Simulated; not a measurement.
Worked example: self-consistent single point of NiH2O2 (P1, 5 atoms in the cell) in the unnamed code.

Method: PBEsol, PAW files made with PBE (plane waves; the unnamed code).

The change in words: atoms moved at random. Reference geometry:
```xyz
5
Lattice="3.1251 0.0000 0.0000 -1.5626 2.7064 0.0000 0.0000 0.0000 4.4734" Properties=species:S:1:pos:R:3 pbc="T T T"
Ni     0.0000     0.0000     0.0000
H      0.0000     1.8043     2.5010
H      1.5626     0.9021     1.9725
O      0.0000     1.8043     3.4675
O      1.5626     0.9021     1.0060
```
Moments meant for the start (each program seeds them in its own way; μB, in the order of the atoms Ni H H O O): 2.0 0.0 0.0 0.0 0.0.

Reference input (self-consistent single point, DFT, PBEsol, plane waves, PAW files made with PBE): basis.ecutwfc = 30.9 Ry; kpoints.mp_grid.grid = 6 6 4; hamiltonian.xc = pbesol; hamiltonian.pseudopotentials = {kind: paw} (the program's default PAW files); magnetization.spin_polarized = true; scf.occupations.method = fermi_dirac; scf.occupations.width = 0.0015 Ry. This run's input differs from it in these lines:

Unnamed-code input:
```diff
@@ -6,7 +6,7 @@
   atoms:
-    - { symbol: Ni, position_ang: [0.00000000, 0.00000000, 0.00000000], spin: 2.0 }
-    - { symbol: H, position_ang: [-0.00000156, 1.80428957, 2.50097169] }
-    - { symbol: H, position_ang: [1.56256156, 0.90214343, 1.97247831] }
-    - { symbol: O, position_ang: [-0.00000156, 1.80428957, 3.46746056] }
-    - { symbol: O, position_ang: [1.56256156, 0.90214343, 1.00598944] }
+    - { symbol: Ni, position_ang: [0.04246569, 0.00459823, -0.01516947], spin: 2.0 }
+    - { symbol: H, position_ang: [-0.05260827, 1.77846749, 2.45104352] }
+    - { symbol: H, position_ang: [1.55636601, 0.94273722, 2.03160837] }
+    - { symbol: O, position_ang: [0.03240749, 1.85269954, 3.46033883] }
+    - { symbol: O, position_ang: [1.54649063, 0.83436623, 1.01907875] }
 basis:
```

Output, abridged:

```
SCF iter   1: F=—  HF=-6959.132633 eV  |F-HF|=—  |Δ(HF+E_count)|=         —  Δρ=2.92e-1 (↑5.45e-2 ↓2.92e-1)  dr2=3.37e1  dr2_m=5.86e0  M=0.405 μB ∫|m|=0.406 μB  β_m=0.30  ethr=3.10e-3  ⟨swp⟩=4.7  Hψ=13915  notcnv=0
Mixer restart at iter 1: flushing history
all-band conjugate gradients solve this SCF's bands
preconditioner: auto → none
   [... lines left out ...]
SCF iter  12: F=—  HF=-6956.986740 eV  |F-HF|=—  |Δ(HF+E_count)|=   7.82e-9  Δρ=8.45e-6 (↑8.45e-6 ↓6.57e-6)  dr2=3.99e-8  dr2_m=1.14e-8  M=2.000 μB ∫|m|=2.040 μB  β_m=0.66  ethr=1.76e-9  ⟨swp⟩=2.0  Hψ=4847  notcnv=0  defer=204
SCF iter  13: F=-6956.986740 eV  HF=-6956.986740 eV  |F-HF|=1.80e-9  |Δ(HF+E_count)|=   3.94e-9  Δρ=2.74e-6 (↑2.12e-6 ↓2.74e-6)  dr2=2.78e-9  dr2_m=1.27e-9  M=2.000 μB ∫|m|=2.040 μB  ethr=1.25e-10  ⟨swp⟩=7.8  Hψ=15383  notcnv=0
SCF 1 converged in 13 iterations: F = -6956.986740 eV  dr2 = 2.78e-9
Magnetization: 2.0000 μB (17.0000 up, 15.0000 down)
Absolute magnetization: 2.0361 μB (∫|ρ↑−ρ↓|, with the PAW one-centre terms)
Spin contamination: 0.0027 ħ² per cell (⟨S²⟩ above its minimum at these occupations)
Per-site moments (μB) at R_I (Å): [(1.5651046810277198, 0.8270882509700407), (0.0014541639729030995, 0.41892926076069475), (0.0020004904963722065, 0.42007368964663944), (0.0891260635170035, 0.41892926076069475), (0.08817455422229319, 0.42007368964663944)]
Free energy (F): -6956.986740 eV
Internal energy: -6956.986740 eV  (E = F + TS)
E sigma→0 (E₀):  -6956.986740 eV
Fermi energy:    8.196061 eV
--- Forces (eV/Å), atoms counted from 1 ---
  atom   1  Ni    -0.35755507    -0.10072683     0.17358325
  atom   2  H      0.25682106     0.26165029     1.31624405
   [... lines left out ...]
  atom   5  O      0.38404909     0.58721672     1.10394947
--- Stress (GPa, compression-positive) ---
       -0.746636       0.661010       0.004475
        0.661012      -3.912264       0.018365
        0.004468       0.018347     -15.405709
  P = ⅓ Tr σ = -6.6882 GPa (-66.882 kbar)
  The stress holds the Pulay correction. Without it, at fixed plane waves, as pw.x and ABINIT print it: P = -7.2540 GPa
```

The run converged in 13 iterations. Against the reference run the free energy goes up by 19.8 meV/atom, the pressure goes from -0.72 to -6.69 GPa, the largest force goes from 0.814 to 1.520 eV/Å, the gap on the mesh goes from 1.003 to 0.811 eV and the size of the net moment stays at 0.40 μB/atom.

The starting cell comes from a database of computed structures (which also holds hypothetical and non-ambient phases and stackings), without a prior relaxation at this level. For this run, on top of that: atoms moved at random. With one magnetic atom in the cell only a parallel order is possible. The pressure of about -7 GPa comes mostly from the displaced atoms, since the same cell gives -0.72 GPa in the reference geometry. Forces in this geometry exceed 1 eV/Å. The unnamed code's pressure includes its estimate of the finite-basis (Pulay) stress. Without the estimate this run gives -7.25 GPa.
